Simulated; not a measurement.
Consider Ga$_{2}$O$_{3}$ (space group C2/m, No. 12).

```
Ga2O3
1.0
    6.22762    -1.54173     0.00000
    6.22762     1.54173     0.00000
   -1.39233     0.00000     5.71032
Ga O
4 6
Direct
  0.08991   0.08991   0.79470
  0.91009   0.91009   0.20530
  0.65850   0.65850   0.31416
  0.34150   0.34150   0.68584
  0.16349   0.16349   0.10919
  0.83651   0.83651   0.89081
  0.17371   0.17371   0.56436
  0.82629   0.82629   0.43564
  0.49603   0.49603   0.25671
  0.50397   0.50397   0.74329
```

Cartesian axes are those of the cell as printed.

(Cell as relaxed with PBE.)

Levels (PAW): PBE (420 eV, spin-orbit coupling left out); PBEsol (420 eV, scalar-relativistic without spin-orbit coupling).

Each level relaxes its own structure.

```json
[
 {"base": "volume per atom", "PBE": "10.97 Å³", "PBEsol": "10.56 Å³"},
 {"base": "band gap", "PBE": "2.01 eV", "PBEsol": "2.22 eV"}
]
```

Now apply this change: the symmetric strain tensor [-0.0195 -0.0002 -0.0022; -0.0002 0.0062 0.0104; -0.0022 0.0104 0.0048]; the atoms relax in the strained cell.

| quantity | PBE | PBEsol |
|---|---|---|
| band gap | 2.08 eV | 2.29 eV |
| largest internal atomic displacement | 0.024 Å | 0.028 Å |
| stress (xx, yy, zz, yz, xz, xy; compression positive) | (2.93, 0.09, 0.52, -0.98, -0.14, -0.28) GPa | (2.99, -0.03, 0.64, -1.17, -0.17, -0.33) GPa |
| shift of the gap caused by the change | +0.07 eV | +0.07 eV |

PBE's band gap lies 0.21 eV below PBEsol's; the two agree on the shift of the gap caused by the change. Neither level is exact; PBEsol is the comparison here, not a measurement.

Stability against distortions was not tested.
